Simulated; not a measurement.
A periodic model of amorphous Si$_{30}$N$_{41}$La:

```yaml
crystal:
  lattice:
    - [9.48039, 0.11233, 0.25107]
    - [0.11233, 9.73876, 0.00877]
    - [0.25107, 0.00877, 9.19091]
  atoms:
    - { symbol: Si, position: [0.34576, 0.34992, 0.99139] }
    - { symbol: Si, position: [0.75675, 0.00306, 0.35213] }
    - { symbol: Si, position: [0.17702, 0.62609, 0.32678] }
    - { symbol: Si, position: [0.61111, 0.68019, 0.66807] }
    - { symbol: Si, position: [0.45953, 0.97687, 0.68620] }
    - { symbol: Si, position: [0.58926, 0.26514, 0.76276] }
    - { symbol: Si, position: [0.69517, 0.96099, 0.82012] }
    - { symbol: Si, position: [0.40357, 0.04921, 0.94660] }
    - { symbol: Si, position: [0.40361, 0.38204, 0.29468] }
    - { symbol: Si, position: [0.85964, 0.62747, 0.69675] }
    - { symbol: Si, position: [0.63506, 0.83962, 0.13631] }
    - { symbol: Si, position: [0.11249, 0.40572, 0.79802] }
    - { symbol: Si, position: [0.26576, 0.64654, 0.64967] }
    - { symbol: Si, position: [0.84380, 0.72809, 0.39727] }
    - { symbol: Si, position: [0.58639, 0.52705, 0.16514] }
    - { symbol: Si, position: [0.24006, 0.91335, 0.46580] }
    - { symbol: Si, position: [0.13858, 0.05543, 0.77162] }
    - { symbol: Si, position: [0.92989, 0.20364, 0.21081] }
    - { symbol: Si, position: [0.67552, 0.31347, 0.42208] }
    - { symbol: Si, position: [0.42446, 0.43762, 0.66489] }
    - { symbol: Si, position: [0.36836, 0.80661, 0.15640] }
    - { symbol: Si, position: [0.17818, 0.61735, 0.99541] }
    - { symbol: Si, position: [0.88788, 0.20091, 0.83573] }
    - { symbol: Si, position: [0.93252, 0.93448, 0.61859] }
    - { symbol: Si, position: [0.49786, 0.06907, 0.37981] }
    - { symbol: Si, position: [0.25756, 0.12699, 0.22218] }
    - { symbol: Si, position: [0.88809, 0.62991, 0.14891] }
    - { symbol: Si, position: [0.04180, 0.78881, 0.86690] }
    - { symbol: Si, position: [0.78166, 0.47438, 0.89365] }
    - { symbol: Si, position: [0.89678, 0.00711, 0.03852] }
    - { symbol: N, position: [0.25259, 0.46880, 0.35254] }
    - { symbol: N, position: [0.74425, 0.31211, 0.83075] }
    - { symbol: N, position: [0.65527, 0.13570, 0.43961] }
    - { symbol: N, position: [0.94157, 0.78006, 0.71669] }
    - { symbol: N, position: [0.20497, 0.70663, 0.82378] }
    - { symbol: N, position: [0.44879, 0.61316, 0.64263] }
    - { symbol: N, position: [0.45624, 0.90831, 0.03365] }
    - { symbol: N, position: [0.84596, 0.89431, 0.46972] }
    - { symbol: N, position: [0.21845, 0.73263, 0.48470] }
    - { symbol: N, position: [0.76081, 0.63923, 0.54159] }
    - { symbol: N, position: [0.60170, 0.95315, 0.27719] }
    - { symbol: N, position: [0.27304, 0.94622, 0.27534] }
    - { symbol: N, position: [0.74772, 0.91319, 0.98959] }
    - { symbol: N, position: [0.00206, 0.67761, 0.00879] }
    - { symbol: N, position: [0.57583, 0.43336, 0.33008] }
    - { symbol: N, position: [0.70318, 0.60697, 0.80609] }
    - { symbol: N, position: [0.04719, 0.95990, 0.91707] }
    - { symbol: N, position: [0.90233, 0.18592, 0.01901] }
    - { symbol: N, position: [0.94919, 0.49128, 0.78037] }
    - { symbol: N, position: [0.83717, 0.05256, 0.73627] }
    - { symbol: N, position: [0.88753, 0.02990, 0.22330] }
    - { symbol: N, position: [0.55601, 0.09049, 0.81168] }
    - { symbol: N, position: [0.10191, 0.20808, 0.25540] }
    - { symbol: N, position: [0.31977, 0.17711, 0.04343] }
    - { symbol: N, position: [0.84882, 0.30933, 0.34602] }
    - { symbol: N, position: [0.77946, 0.75186, 0.22826] }
    - { symbol: N, position: [0.23382, 0.46413, 0.65908] }
    - { symbol: N, position: [0.38351, 0.20390, 0.32943] }
    - { symbol: N, position: [0.44469, 0.42696, 0.11149] }
    - { symbol: N, position: [0.43834, 0.35029, 0.82728] }
    - { symbol: N, position: [0.40157, 0.97941, 0.51707] }
    - { symbol: N, position: [0.10614, 0.99265, 0.59210] }
    - { symbol: N, position: [0.52432, 0.69806, 0.16257] }
    - { symbol: N, position: [0.76576, 0.51109, 0.07960] }
    - { symbol: N, position: [0.57203, 0.34105, 0.59326] }
    - { symbol: N, position: [0.59403, 0.85535, 0.71196] }
    - { symbol: N, position: [0.18639, 0.44056, 0.96475] }
    - { symbol: N, position: [0.98828, 0.61963, 0.32026] }
    - { symbol: N, position: [0.31011, 0.01351, 0.79565] }
    - { symbol: N, position: [0.23849, 0.68654, 0.15289] }
    - { symbol: N, position: [0.06612, 0.23095, 0.76589] }
    - { symbol: La, position: [0.06540, 0.33975, 0.46243] }
```

Methods: PBE, scalar-relativistic without spin-orbit coupling; r2SCAN, scalar-relativistic without spin-orbit coupling; HSE06, scalar-relativistic without spin-orbit coupling. Neutral PBE cell, which sets geometry, pressure and energy: sampling: a 2×2×2 Γ-centred mesh; Fermi-Dirac width 0.02 eV; no spin polarisation. Exact exchange is cut at the faces of this 9 Å cell, which leaves hybrid gaps a finite-size error.

The cell was made by melting and quenching with the CHGNet potential and then relaxed with DFT. N atoms were pushed apart under 1.9 Å during the dynamics, to hinder bonds among them. The hot cell started wider than the set density and was brought back towards it in steps. It is the lowest in DFT energy of 2 quenches. It is a model cell: composition and starting density were chosen by hand, and all elements were melted together. No dispersion term was used. Its density started from a set value of 3.14 and ended at 3.05 g/cm³. The simulated quench (nominally 450 K/ps over its main leg) is rapid and tends to freeze in more defects than a deposited or slowly cooled glass has. One small periodic cell is one sample of the glass; other quenches scatter about these values. Volume and shape were free in the relaxation. Cycles of charging then moved atoms and lowered its energy, with the lattice held as that relaxation had left it, so the final cell isn't relaxed in volume and shape.

**Question.** Give the pressure and the spacing of the highest filled and lowest empty levels.

**Answer.** 
The pressure on a 2×2×2 Γ-centred mesh is -0.52 GPa and the largest force and stress component on that mesh (the relaxation ran on the zone centre alone, and the lattice wasn't relaxed again after the cycles of charging) comes out as 0.11 eV/Å and 3.6 GPa. The gap on a 2×2×2 Γ-centred mesh (PBE) is 2.70 eV, the gap at the zone centre (PBE) comes out as 2.71 eV and the gap at the zone centre (r2SCAN) comes out as 3.11 eV. The gap at the zone centre (HSE06) comes out as 4.01 eV. The distance between the nearest levels spread over more than a fifth of the atoms or a third of the atoms of their main element (six at least) (PBE, zone centre) comes out as 2.71 eV.

**Question.** At PBE and the zone centre, how localised are the states just below and above the Fermi level (participation number: the atoms over which a state spreads)?

**Answer.** The highest filled state is spread over 15.7 atoms' worth, largest on N63, with weights by element (charge in smoothed Voronoi cells) N 0.90, Si 0.09, La 0.01. The lowest empty state is spread over 36.3 atoms' worth, largest on La72, with weights by element (charge in smoothed Voronoi cells) N 0.51, Si 0.39, La 0.09.

Bonds are counted up to Si-Si 2.60 Å, Si-N 2.18 Å, Si-La 3.20 Å, N-N 1.70 Å, N-La 3.06 Å, La-La 3.96 Å. Two cations that share two anions don't count as bonded, nor two that share one unless they lie closer than Si-Si 2.38 Å, Si-La 3.11 Å, La-La 3.85 Å.

Added carriers, by the program with PBE, scalar-relativistic without spin-orbit coupling on the zone centre alone. Charged cells keep the cell fixed and stand in a uniform background, with no image correction, at a width of 0.01 eV; where the count is odd the moment is locked at 1 μB, unless the neutral cell bore moments. Each starts from the undistorted neutral geometry alone. PBE's self-interaction favours spread-out carriers, so it can miss traps that a hybrid finds.

**Question.** What happens at PBE when the cell takes an extra electron and the atoms relax?

**Answer.** Relaxation lowers the charged cell by 0.44 eV. The largest moves are Si10 0.30 Å, N46 0.19 Å, N40 0.17 Å, La72 0.15 Å. The level that holds the added charge spreads over 6.7 atoms' worth, most on Si10 (weight 0.33): a partly localised carrier. No bond crosses its cut-off with a change of over 0.15 Å (metal-metal contacts aside). Made neutral again at that geometry, the cell lies +0.98 eV from the neutral start.

**Question.** What happens at PBE when the cell takes a hole and the atoms relax?

**Answer.** Relaxation lowers the charged cell by 0.08 eV. The largest moves are Si21 0.04 Å, N37 0.04 Å, Si11 0.03 Å, N63 0.03 Å. The level that was emptied spreads over 15.4 atoms' worth, most on N63 (weight 0.15): a carrier spread over the cell. No bond crosses its cut-off with a change of over 0.15 Å (metal-metal contacts aside). Made neutral again at that geometry, the cell lies +0.10 eV from the neutral start.

Ahead of the cycles of charging, a PBE run started with 1 μB on atoms that lack a bond or may hold spare charge lost its moments; other starts weren't tried.
